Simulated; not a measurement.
## MoS2: holes 5.0×10^21 cm⁻³

Start from MoS$_{2}$ (space group R3m, No. 160; a = 3.1752 Å, c = 18.5848 Å (hexagonal axes); layered, stacked along the Cartesian z axis).

It is then changed as follows: 0.270 holes added to each cell, a density of 5.0×10^21 cm⁻³, with a uniform compensating background at fixed cell and a 300 K Fermi–Dirac width.

Computed with r2SCAN+rVV10/PAW, without spin-orbit coupling. k-mesh 21×21×21 (Γ-centred); smearing 0.0259 eV (Fermi–Dirac).

Gap between the host's bands: 0.95 eV (base 1.02 eV)
Gap character: indirect, T → k = (0.143, 0.476, -0.191) in the run's primitive reciprocal basis (base indirect, T → k = (0.143, 0.476, -0.191) in the run's primitive reciprocal basis)
Fermi level relative to the doped band's edge (positive inside the band; to 0.05 eV): +0.95 eV

Charged cell with a jellium background: band edges are those of the host's band count, energies are not comparable with the neutral cell, and many-body gap narrowing is missing. No phonon test of stability was made.
